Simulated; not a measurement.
What 2 layers does to CuCl

Start from CuCl in the zinc blende structure (space group F-43m, No. 216; a = 5.3574 Å). Axes: x, y, z lie along the cube axes.

Perturbation: a free-standing slab of 2 layers (4 atoms, 2 a layer) is cut normal to [110], with 15 Å of vacuum and the in-plane cell held at bulk.

Level of theory: Kohn–Sham DFT with the r2SCAN functional, run with PAW and 500 eV plane waves, no spin-orbit coupling. Settings: 9×6×1 k-points, 0.05 eV Fermi–Dirac smearing, for the changed cell.

```tsv
quantity	base	changed	shift
layer's space group (with vacuum)	–	Pmn2_1 (No. 31)	–
shortest interatomic distance	2.320 Å	2.218 Å	-0.1014 Å
band gap	0.97 eV	1.78 eV	+0.81 eV
gap character	–	direct at Γ	–
valence-band top at Γ (three highest levels, from the VBM)	0.00, 0.00, 0.00 eV	0.00, -0.70, -1.10 eV	–
excess energy per area of both faces (slab less bulk energy over the cell's area: twice a surface energy)	–	0.29 J/m²	–
thickness between the outermost nuclei	–	2.17 Å	–
```

Final structure:

```xyz
4
Lattice="3.7883 0.0000 0.0000 0.0000 5.3574 0.0000 0.0000 0.0000 16.8941" Properties=species:S:1:pos:R:3 pbc="T T T"
Cl     2.8412     5.5557     7.3610
Cu     0.9471     1.1411     8.1517
Cl     4.7353     8.2344     9.5331
Cu     2.8412     3.8198     8.7424
```

Cost of the whole job for the changed cell (relaxation, final SCF and bands): about 5 core-minutes (a rough figure).

Slab and bulk use different k-meshes, which limits the precision of the excess energy. No phonon test of stability was made. No Hubbard U is applied. The final runs are not spin-polarised. k-point labels follow each cell's own Brillouin zone.
